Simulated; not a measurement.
Input and output of a self-consistent single point for the (001) slab of IrO2 (cut from a parent of space group no. 136; 18 atoms in the cell) (unnamed code).

Level of theory: PBEsol, PAW files made with PBE (plane waves; the unnamed code).

```xyz
18
Lattice="4.5729 0.0000 0.0000 0.0000 4.5729 0.0000 0.0000 0.0000 23.9417" Properties=species:S:1:pos:R:3 pbc="T T T"
Ir     2.2864     2.2864     8.0000
Ir     0.0000     0.0000     9.5883
Ir     2.2864     2.2864    11.1767
Ir     0.0000     0.0000    12.7650
Ir     2.2864     2.2864    14.3534
Ir     0.0000     0.0000    15.9417
O      3.1614     3.1614     9.5883
O      1.4115     1.4115     9.5883
O      3.6979     0.8750     8.0000
O      0.8750     3.6979     8.0000
O      3.1614     3.1614    12.7650
O      1.4115     1.4115    12.7650
O      3.6979     0.8750    11.1767
O      0.8750     3.6979    11.1767
O      3.1614     3.1614    15.9417
O      1.4115     1.4115    15.9417
O      3.6979     0.8750    14.3534
O      0.8750     3.6979    14.3534
```

Reference input (self-consistent single point, DFT, PBEsol, plane waves, PAW files made with PBE): basis.ecutwfc = 420 eV; kpoints.mp_grid.grid = 5 5 1; hamiltonian.xc = pbesol; hamiltonian.pseudopotentials = {kind: paw} (the program's default PAW files); scf.occupations.method = fermi_dirac; scf.occupations.width = 0.1 eV. This run's input differs from it in these lines:

Unnamed-code input:
```diff
@@ -25,3 +25,3 @@
 basis:
-  ecutwfc: 420.0
+  ecutwfc: 210.0
 kpoints:
```

Output (repeated stretches shortened):

```
SCF iter   1: F=—  HF=-77442.852991 eV  |F-HF|=—  |Δ(HF+E_count)|=         —  Δρ=9.89e-2  dr2=3.77e1  ethr=3.10e-3  ⟨swp⟩=5.5  Hψ=2289  notcnv=0  defer=8
all-band conjugate gradients solve this SCF's bands
preconditioner: auto → LDOS
SCF iter   2: F=—  HF=-77434.328307 eV  |F-HF|=—  |Δ(HF+E_count)|=    8.52e0  Δρ=4.39e-2  dr2=5.01e0  ethr=3.10e-3  ⟨swp⟩=3.0  Hψ=1360  notcnv=0  defer=21
   [... lines left out ...]
SCF iter   8: F=—  HF=-77433.632692 eV  |F-HF|=—  |Δ(HF+E_count)|=   1.20e-3  Δρ=1.14e-4  dr2=8.83e-5  ethr=9.32e-7  ⟨swp⟩=2.0  Hψ=911  notcnv=0  defer=18
SCF iter   9: F=—  HF=-77433.631017 eV  |F-HF|=—  |Δ(HF+E_count)|=   1.68e-3  Δρ=3.38e-5  dr2=6.54e-6  ethr=5.08e-8  ⟨swp⟩=2.0  Hψ=951  notcnv=0  defer=18
SCF iter  10: F=—  HF=-77433.631085 eV  |F-HF|=—  |Δ(HF+E_count)|=   6.77e-5  Δρ=1.01e-5  dr2=8.23e-7  ethr=3.76e-9  ⟨swp⟩=3.0  Hψ=1227  notcnv=0  defer=18
SCF iter  11: F=-77433.631093 eV  HF=-77433.631092 eV  |F-HF|=1.07e-6  |Δ(HF+E_count)|=   7.04e-6  Δρ=3.42e-6  dr2=5.91e-8  ethr=5.75e-11  ⟨swp⟩=11.3  Hψ=3114  notcnv=0
SCF 1 converged in 11 iterations: F = -77433.631093 eV  dr2 = 5.91e-8
Free energy (F): -77433.631093 eV
Internal energy: -77433.109561 eV  (E = F + TS)
E sigma→0 (E₀):  -77433.370327 eV
Entropy (-TS):   -0.521532 eV (-28.974 meV/atom)
Fermi energy:    2.133440 eV
--- Forces (eV/Å), atoms counted from 1 ---
  atom   1  Ir    -0.00000000     0.00000000     3.45516666
  atom   2  Ir     0.00000000    -0.00000000    -3.48234240
  atom   3  Ir     0.00000000    -0.00000000     0.05116295
  atom   4  Ir    -0.00000000     0.00000000    -0.05116295
  atom   5  Ir     0.00000000     0.00000000     3.48234240
  atom   6  Ir    -0.00000000     0.00000000    -3.45516666
  atom   7  O     -0.02219410    -0.02219410     0.21346845
  atom   8  O      0.02219410     0.02219410     0.21346845
   [... lines left out ...]
  atom  18  O     -0.02219410     0.02219410    -0.21346845
--- Stress (GPa, compression-positive) ---
       -9.885183       0.000000       0.000000
        0.000000      -9.885183      -0.000000
        0.000000      -0.000000      -6.420883
  P = ⅓ Tr σ = -8.7304 GPa (-87.304 kbar)
  The stress holds the Pulay correction. Without it, at fixed plane waves, as pw.x and ABINIT print it: P = -109.1217 GPa
```

The run converged in 11 iterations. Against the reference run the free energy rises by 4.22 eV/atom and the largest force goes from 3.181 to 3.482 eV/Å.

The starting cell comes from a database of computed structures (which also holds hypothetical and non-ambient phases and stackings), without a prior relaxation at this level. The slab is cut from that crystal, and its faces are unrelaxed. Its lattice was rescaled in the plane by a random factor within 2.5 % of one. Spin-orbit coupling is off. Spin polarisation is off. Forces in this geometry exceed 1 eV/Å. The cutoff lies below the one recommended for these files.
